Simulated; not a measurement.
Start of a relaxation of theta TaN (1 1 0) on alpha cristobalite (1 0 1) (film strained to the substrate, started from cuts of the bulks and a machine-learned relaxation; slabs Si16O32 and Ta21N21, which can lie off the formulas), prepared with a machine-learned potential:

```
CELL_PARAMETERS angstrom
      8.73100     0.00000     0.04049
      0.00000     5.08305     0.03201
     -2.77092    -2.35270    29.50768
ATOMIC_POSITIONS crystal
  Si 0.98645 0.86760 0.05048
  Si 0.68357 0.28695 0.04822
  Si 0.60121 0.38032 0.15158
  Si 0.06834 0.83477 0.15727
  O  0.12758 0.01499 0.02891
  O  0.63490 0.69170 0.16561
  O  0.66285 0.29221 0.10267
  O  0.82598 0.04851 0.03777
  O  0.53033 0.11768 0.02462
  O  0.01546 0.90743 0.10560
  O  0.14173 0.54130 0.15782
  O  0.41695 0.33183 0.15095
  Si 0.74466 0.90096 0.19786
  Si 0.26885 0.34426 0.18068
  Si 0.29442 0.45050 0.28704
  Si 0.77517 0.84475 0.30390
  O  0.92174 0.85033 0.18707
  O  0.33148 0.74849 0.30833
  O  0.31880 0.44164 0.23310
  O  0.69418 0.20085 0.18796
  O  0.19638 0.04939 0.17892
  O  0.72426 0.86257 0.25031
  O  0.83903 0.55061 0.31155
  O  0.11693 0.37452 0.29345
  Si 0.44569 0.97183 0.33476
  Si 0.97833 0.35480 0.32624
  Si 0.99910 0.49878 0.42983
  Si 0.46676 0.94729 0.43967
  O  0.62554 0.89482 0.33211
  O  0.03899 0.80721 0.44451
  O  0.04529 0.42740 0.37869
  O  0.41294 0.24926 0.31192
  O  0.91087 0.05555 0.32147
  O  0.40945 0.00405 0.38781
  O  0.53696 0.65105 0.44103
  O  0.81533 0.45268 0.43136
  Si 0.14328 0.01871 0.47774
  Si 0.66835 0.45454 0.46115
  Si 0.68865 0.53323 0.56565
  Si 0.11170 0.06126 0.58447
  O  0.32447 0.97300 0.47131
  O  0.73956 0.81122 0.59304
  O  0.72508 0.55426 0.51350
  O  0.09609 0.31592 0.46489
  O  0.60030 0.15722 0.46000
  O  0.11067 0.97803 0.52981
  O  0.29388 0.03704 0.60505
  O  0.60021 0.31211 0.58597
  Ta 0.40262 0.89357 0.65885
  Ta 0.73271 0.89179 0.65785
  Ta 0.06805 0.88258 0.66126
  N  0.23439 0.60093 0.66838
  N  0.56841 0.61301 0.67018
  N  0.90283 0.59916 0.66785
  Ta 0.41322 0.43085 0.71008
  Ta 0.74715 0.43238 0.70916
  Ta 0.08073 0.42539 0.71102
  N  0.24734 0.09248 0.70997
  N  0.58055 0.10077 0.70959
  N  0.91324 0.09319 0.70879
  Ta 0.42857 0.94397 0.76041
  Ta 0.76184 0.94484 0.76000
  Ta 0.09489 0.94277 0.76044
  N  0.26226 0.60905 0.76189
  N  0.59577 0.61092 0.76175
  N  0.92838 0.60870 0.76165
  Ta 0.44303 0.45833 0.81064
  Ta 0.77643 0.45847 0.81052
  Ta 0.10977 0.45773 0.81068
  N  0.27621 0.12409 0.81061
  N  0.60995 0.12480 0.81047
  N  0.94286 0.12396 0.81049
  Ta 0.45674 0.98128 0.86043
  Ta 0.79058 0.98000 0.86043
  Ta 0.12400 0.98222 0.86092
  N  0.29033 0.64645 0.86002
  N  0.62332 0.64653 0.85949
  N  0.95740 0.64642 0.85960
  Ta 0.47086 0.50702 0.91138
  Ta 0.80314 0.50823 0.91117
  Ta 0.13623 0.50752 0.91154
  N  0.30355 0.17340 0.91178
  N  0.63637 0.17250 0.91040
  N  0.97065 0.17178 0.91136
  Ta 0.47738 0.01415 0.96166
  Ta 0.81306 0.01253 0.95999
  Ta 0.14781 0.01001 0.96291
  N  0.31346 0.71090 0.95386
  N  0.64706 0.71724 0.95303
  N  0.97839 0.71238 0.95329
```

All values below come from PBE (plane waves to 420 eV, PAW). Spin–orbit coupling is left out; the runs are not spin-polarised. Its k-point mesh 3×5×1, Fermi–Dirac width 0.05 eV.

Held fixed: cell quantities a, b, gamma; free forces relaxed under 0.04 eV/Å.

### Question
What does it relax into, and how much energy is released?

### Answer
The energy falls by 4.775 eV, and the end has space group P1.

```
CELL_PARAMETERS angstrom
      8.72905    -0.00281     0.18887
     -0.00169     5.08061     0.16067
     -2.26507    -1.59972    28.86254
ATOMIC_POSITIONS crystal
  Si 0.95656 0.78013 0.04994
  Si 0.75941 0.36736 0.04751
  Si 0.61918 0.41548 0.14835
  Si 0.07131 0.83438 0.15542
  O  0.12332 0.88558 0.03411
  O  0.65342 0.72031 0.16412
  O  0.67911 0.36595 0.09678
  O  0.85835 0.07225 0.03932
  O  0.62351 0.26027 0.00815
  O  0.97992 0.75045 0.10670
  O  0.18746 0.60648 0.17398
  O  0.43605 0.35570 0.14782
  Si 0.75721 0.92246 0.19727
  Si 0.27959 0.32961 0.17557
  Si 0.29624 0.30081 0.28363
  Si 0.77196 0.80282 0.30236
  O  0.94062 0.87635 0.19317
  O  0.34057 0.60190 0.29916
  O  0.32582 0.25576 0.22910
  O  0.71394 0.22287 0.18362
  O  0.17020 0.10287 0.15063
  O  0.71507 0.88569 0.25052
  O  0.86730 0.52971 0.29971
  O  0.11628 0.24571 0.29145
  Si 0.43890 0.80740 0.33274
  Si 0.97372 0.30410 0.32375
  Si 0.99112 0.45378 0.42776
  Si 0.45696 0.83831 0.43849
  O  0.62235 0.75351 0.33198
  O  0.03115 0.75500 0.44437
  O  0.03911 0.40347 0.37498
  O  0.40283 0.10324 0.31492
  O  0.87672 0.03363 0.32799
  O  0.38982 0.77127 0.38581
  O  0.54652 0.58815 0.46130
  O  0.80725 0.40826 0.42927
  Si 0.13401 0.96103 0.47674
  Si 0.66266 0.33856 0.45981
  Si 0.80526 0.33015 0.56252
  Si 0.04483 0.08947 0.57795
  O  0.31580 0.91017 0.47099
  O  0.77140 0.64624 0.57172
  O  0.72557 0.25714 0.51141
  O  0.08934 0.25972 0.46207
  O  0.57283 0.08670 0.43609
  O  0.09699 0.93096 0.53101
  O  0.20452 0.15836 0.61226
  O  0.70640 0.17935 0.60185
  Ta 0.40281 0.00099 0.66249
  Ta 0.75082 0.83476 0.62864
  Ta 0.07309 0.98602 0.66414
  N  0.24068 0.70330 0.66687
  N  0.57358 0.69793 0.66191
  N  0.91451 0.66089 0.66586
  Ta 0.41603 0.52391 0.71043
  Ta 0.74926 0.50958 0.71046
  Ta 0.08486 0.51592 0.71322
  N  0.25090 0.19127 0.71187
  N  0.57410 0.19136 0.71076
  N  0.92537 0.18428 0.71316
  Ta 0.42682 0.02944 0.76196
  Ta 0.75947 0.02447 0.76084
  Ta 0.09292 0.02548 0.76396
  N  0.26012 0.69049 0.76356
  N  0.59629 0.69246 0.76168
  N  0.92370 0.68977 0.76273
  Ta 0.43622 0.53213 0.81332
  Ta 0.76930 0.53136 0.81276
  Ta 0.10300 0.53003 0.81480
  N  0.26978 0.19811 0.81402
  N  0.60341 0.19835 0.81268
  N  0.93526 0.19689 0.81406
  Ta 0.44583 0.03986 0.86398
  Ta 0.77904 0.03970 0.86383
  Ta 0.11205 0.03700 0.86607
  N  0.27876 0.70297 0.86452
  N  0.61179 0.70585 0.86337
  N  0.94609 0.70305 0.86477
  Ta 0.45559 0.55131 0.91517
  Ta 0.78831 0.55185 0.91596
  Ta 0.12203 0.54266 0.91824
  N  0.28980 0.21268 0.91709
  N  0.62354 0.21787 0.91398
  N  0.95448 0.20921 0.91818
  Ta 0.46471 0.04098 0.96427
  Ta 0.78934 0.04154 0.96493
  Ta 0.14023 0.01053 0.96907
  N  0.30611 0.73610 0.96038
  N  0.62974 0.74827 0.95977
  N  0.95210 0.73020 0.96350
```
